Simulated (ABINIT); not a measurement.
**ABINIT run on Al₃Ir (P6_3/mmc, 8 atoms in the cell): self-consistent single point**

Level of theory: PBEsol, PAW (JTH v2.0 PBE PAW, files made for PBE) (plane waves; ABINIT).

The input file:

```
# Al3Ir, JTH v2.0 PBE PAW
pp_dirpath "./"
pseudos "Al.GGA_PBE-JTH.xml, Ir.GGA_PBE-JTH.xml"
acell 3*1.0
rprim
         8.2646553638    0.0000003521    0.0000000000
        -4.1323279868    7.1574013225    0.0000000000
         0.0000000000    0.0000000000   14.9819509167
natom 8
ntypat 2
znucl 13 77
typat 1 1 1 1 1 1 2 2
xcart
         0.0000000000    0.0000000000    1.9820267500
         0.0000000000    0.0000000000    5.9460802500
        -0.0000001076    2.5250225082    4.5974299682
         2.1867335834    1.2625113473    3.3306770318
         2.1867335834    1.2625113473    0.6333764682
        -0.0000001076    2.5250225082    7.2947305318
        -0.0000001076    2.5250225082    1.9820267500
         2.1867335834    1.2625113473    5.9460802500
      Angstrom
ecut 21
pawecutdg 42
pawxcdev 0
ixc -116133
occopt 7
tsmear 0.136 eV
nband 31
kptopt 1
ngkpt 7 7 4
nshiftk 1
shiftk 0 0 0
nstep 100
tolvrs 1.0e-12
prtwf 0
prtden 0
enunit 1
```

Output (repeated stretches shortened):

```
 Symmetries : space group P6_3/m m c (#194); Bravais hP (primitive hexag.)

 -outvars: echo values of preprocessed input variables --------
            acell      1.0000000000E+00  1.0000000000E+00  1.0000000000E+00 Bohr
             ecut      2.10000000E+01 Hartree
           enunit           1
              ixc     -116133
         kptrlatt        7    0    0      0    7    0      0    0    4
          kptrlen      5.78525875E+01
            natom           8
            nband          31
            ngfft          36      36      64
          ngfftdg          50      50      90
             nkpt          24
            nstep         100
             nsym          24
           ntypat           2
           occopt           7
        pawecutdg      4.20000000E+01 Hartree
         pawxcdev           0
            rprim      8.2646553638E+00  3.5210000000E-07  0.0000000000E+00
                      -4.1323279868E+00  7.1574013225E+00  0.0000000000E+00
                       0.0000000000E+00  0.0000000000E+00  1.4981950917E+01
          spgroup         194
           tolvrs      1.00000000E-12
           tsmear      4.99790825E-03 Hartree
            typat      1  1  1  1  1  1  2  2
           useylm           1
             xred      2.1756525100E-09  2.1884662971E-09  2.5000000219E-01
                       2.1756525100E-09  2.1884662971E-09  7.5000000219E-01
                       3.3333333551E-01  6.6666666886E-01  5.7989000144E-01
                       6.6666666884E-01  3.3333333552E-01  4.2011000293E-01
                       6.6666666884E-01  3.3333333552E-01  7.9890001439E-02
                       3.3333333551E-01  6.6666666886E-01  9.2011000293E-01
                       3.3333333551E-01  6.6666666886E-01  2.5000000219E-01
                       6.6666666884E-01  3.3333333552E-01  7.5000000219E-01
            znucl       13.00000   77.00000

== DATASET  1 ==================================================================

 Real(R)+Recip(G) space primitive vectors, cartesian coordinates (Bohr,Bohr^-1):
 R(1)=  8.2646554  0.0000004  0.0000000  G(1)=  0.1209972  0.0698578  0.0000000
 R(2)= -4.1323280  7.1574013  0.0000000  G(2)= -0.0000000  0.1397155  0.0000000
 R(3)=  0.0000000  0.0000000 14.9819509  G(3)=  0.0000000  0.0000000  0.0667470
 Unit cell volume ucvol=  8.8623418E+02 bohr^3
 Angles (23,13,12)=  9.00000000E+01  9.00000000E+01  1.20000000E+02 degrees

 Coarse grid specifications (used for wave-functions):

 getcut: wavevector=  0.0000  0.0000  0.0000  ngfft=  36  36  64
         ecut(hartree)=     21.000   => boxcut(ratio)=   2.07079

 Fine grid specifications (used for densities):

 getcut: wavevector=  0.0000  0.0000  0.0000  ngfft=  50  50  90
         ecut(hartree)=     42.000   => boxcut(ratio)=   2.05913

   2.31369113E+03                                ecore*ucvol(ha*bohr**3)

_setup2: Arith. and geom. avg. npw (full set) are    4074.872    4074.854

--- !BeginCycle
solver: {iscf: 17, nstep: 100, nline: 4, wfoptalg: 10, }
tolerances: {tolvrs: 1.00E-12, }
...

     iter   Etot(hartree)      deltaE(h)  residm     nres2
 ETOT  1  -159.43112953030    -1.594E+02 2.526E+01 3.249E+01
 ETOT  2  -167.13681874541    -7.706E+00 3.309E-02 1.745E+01
 ETOT  3  -167.06381348463     7.301E-02 2.066E-02 2.906E+00
 ETOT  4  -167.04904712539     1.477E-02 9.872E-03 1.076E+00
 ETOT  5  -167.04079464974     8.252E-03 3.310E-03 7.750E-02
 ETOT  6  -167.04093759801    -1.429E-04 1.168E-03 1.401E-02
   [... 10 lines left out ...]
 ETOT 17  -167.04119443248    -4.988E-11 7.532E-05 2.269E-10
 ETOT 18  -167.04119443249    -1.688E-11 5.604E-05 1.774E-11
 ETOT 19  -167.04119443250    -4.377E-12 4.860E-05 1.159E-11
 ETOT 20  -167.04119443250     4.547E-13 5.424E-05 2.381E-12
 ETOT 21  -167.04119443250    -4.263E-13 3.120E-05 4.308E-13

 At SCF step   21       nres2   =  4.31E-13 < tolvrs=  1.00E-12 =>converged.

 Cartesian components of stress tensor (hartree/bohr^3)
  sigma(1 1)=  3.40086283E-04  sigma(3 2)=  0.00000000E+00
  sigma(2 2)=  3.40086283E-04  sigma(3 1)=  0.00000000E+00
  sigma(3 3)=  3.15573683E-04  sigma(2 1)= -1.26453365E-14

 ----iterations are completed or convergence reached----

 reduced coordinates (array xred) for    8 atoms
       0.000000002176      0.000000002188      0.250000002186
       0.000000002176      0.000000002188      0.750000002186
       0.333333335509      0.666666668855      0.579890001439
       0.666666668842      0.333333335522      0.420110002934
       0.666666668842      0.333333335522      0.079890001439
       0.333333335509      0.666666668855      0.920110002934
       0.333333335509      0.666666668855      0.250000002186
       0.666666668842      0.333333335522      0.750000002186
 cartesian forces (eV/Angstrom) at end:
    1      0.00000000000000     0.00000000000000    -0.00000000000000
    2      0.00000000000000     0.00000000000000    -0.00000000000000
    3     -0.00000000000000     0.00000000000000    -0.07127030260603
    4     -0.00000000000000    -0.00000000000000     0.07127030260603
    5     -0.00000000000000    -0.00000000000000    -0.07127030260603
    6     -0.00000000000000     0.00000000000000     0.07127030260603
    7     -0.00000000000000    -0.00000000000000    -0.00000000000000
    8     -0.00000000000000    -0.00000000000000    -0.00000000000000
 frms,max,avg= 2.9095979E-02 7.1270303E-02   0.000E+00  0.000E+00  0.000E+00 e/A
 length scales=  1.000000000000  1.000000000000  1.000000000000 bohr
              =  0.529177208590  0.529177208590  0.529177208590 angstroms
 Fermi (or HOMO) energy (eV) =   9.97706   Average Vxc (eV)= -10.47812
 Eigenvalues (   eV  ) for nkpt=  24  k points:
 kpt#   1, nband= 31, wtk=  0.00510, kpt=  0.0000  0.0000  0.0000 (reduced coord)
 -39.49968  -39.49884  -39.43047  -39.43047  -39.43039  -39.43039   -1.24924    0.53237
   1.90400    4.55844    5.14506    5.14506    5.25819    5.25819    6.09964    6.15927
   6.15927    6.79420    6.79420    8.50298    9.52455    9.52455   10.11945   10.67177
  11.45276   11.45276   12.35380   12.35983   12.46389   12.46389   12.76772
 prteigrs : prtvol=0 or 1, do not print more k-points.

--- !EnergyTerms
comment             : Components of total free energy in Hartree
kinetic             :  2.41423544649493E+01
hartree             :  4.53709951625551E+01
xc                  : -1.36123159449001E+01
Ewald energy        : -1.16813448544873E+02
psp_core            :  2.61069948104046E+00
local_psp           : -1.27193294576208E+02
spherical_terms     :  1.84545032854801E+01
internal            : -1.67040506671957E+02
'-kT*entropy'       : -6.87832973593052E-04
total_energy        : -1.67041194504930E+02
total_energy_eV     : -4.54542206410658E+03
...

-Cartesian components of stress tensor (GPa)         [Pressure= -9.7653E+00 GPa]
- sigma(1 1)=  1.00056822E+01  sigma(3 2)=  0.00000000E+00
- sigma(2 2)=  1.00056822E+01  sigma(3 1)=  0.00000000E+00
- sigma(3 3)=  9.28449674E+00  sigma(2 1)= -3.72038581E-10

 Calculation completed.
```

The run converged in 21 iterations.

The starting cell comes from a database of computed structures (which also holds hypothetical and non-ambient phases and stackings), without a prior relaxation at this level. Its lattice was rescaled by a random factor within 2.5 % of one. Spin polarisation is off. The potentials were made for another functional than the one used. With a pressure of about -10 GPa the cell is away from its equilibrium volume at this level.

Cost on one core of a shared machine: roughly 4 min.
